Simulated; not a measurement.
Start of a relaxation of (Zn,Cd)GeP2 alloy cell CdZnGe2P4 (chalcopyrite start), prepared with a machine-learned potential:

```yaml
crystal:
  lattice:
    - [5.66432, 0.00000, 0.00000]
    - [0.00000, 5.65944, 0.00000]
    - [0.00000, 0.00000, 10.93085]
  atoms:
    - { symbol: Zn, position: [0.00000, 0.00000, 0.00457] }
    - { symbol: Cd, position: [0.50000, 0.50000, 0.49552] }
    - { symbol: Zn, position: [0.00000, 0.50000, 0.24543] }
    - { symbol: Cd, position: [0.50000, 0.00000, 0.75448] }
    - { symbol: Ge, position: [0.00000, 0.00000, 0.49312] }
    - { symbol: Ge, position: [0.50000, 0.50000, 0.00626] }
    - { symbol: Ge, position: [0.50000, 0.00000, 0.24374] }
    - { symbol: Ge, position: [0.00000, 0.50000, 0.75688] }
    - { symbol: P, position: [0.21758, 0.25000, 0.62500] }
    - { symbol: P, position: [0.74560, 0.75000, 0.12500] }
    - { symbol: P, position: [0.76142, 0.26774, 0.88712] }
    - { symbol: P, position: [0.23858, 0.76774, 0.36288] }
    - { symbol: P, position: [0.25440, 0.25000, 0.12500] }
    - { symbol: P, position: [0.78242, 0.75000, 0.62500] }
    - { symbol: P, position: [0.76142, 0.23226, 0.36288] }
    - { symbol: P, position: [0.23858, 0.73226, 0.88712] }
```

Method: PBE (plane waves to 420 eV, PAW). Scalar-relativistic, without spin–orbit coupling. Its k-point mesh 4×4×2, Fermi–Dirac width 0.01 eV.

Held fixed: nothing of the cell; free forces relaxed under 0.03 eV/Å.

### Question
What does it relax into, and how much energy is released?

### Answer
The energy falls by 0.045 eV, and the end has space group P222_1, which the start had and the run cannot lower.

```yaml
crystal:
  lattice:
    - [5.65110, 0.00000, 0.00000]
    - [0.00000, 5.64026, 0.00000]
    - [0.00000, 0.00000, 10.94404]
  atoms:
    - { symbol: Zn, position: [0.00000, 0.00000, 0.00443] }
    - { symbol: Cd, position: [0.50000, 0.50000, 0.49593] }
    - { symbol: Zn, position: [0.00000, 0.50000, 0.24557] }
    - { symbol: Cd, position: [0.50000, 0.00000, 0.75407] }
    - { symbol: Ge, position: [0.00000, 0.00000, 0.49630] }
    - { symbol: Ge, position: [0.50000, 0.50000, 0.00348] }
    - { symbol: Ge, position: [0.50000, 0.00000, 0.24652] }
    - { symbol: Ge, position: [0.00000, 0.50000, 0.75370] }
    - { symbol: P, position: [0.22285, 0.25000, 0.62500] }
    - { symbol: P, position: [0.74073, 0.75000, 0.12500] }
    - { symbol: P, position: [0.75948, 0.26758, 0.88377] }
    - { symbol: P, position: [0.24052, 0.76758, 0.36623] }
    - { symbol: P, position: [0.25927, 0.25000, 0.12500] }
    - { symbol: P, position: [0.77715, 0.75000, 0.62500] }
    - { symbol: P, position: [0.75948, 0.23242, 0.36623] }
    - { symbol: P, position: [0.24052, 0.73242, 0.88377] }
```
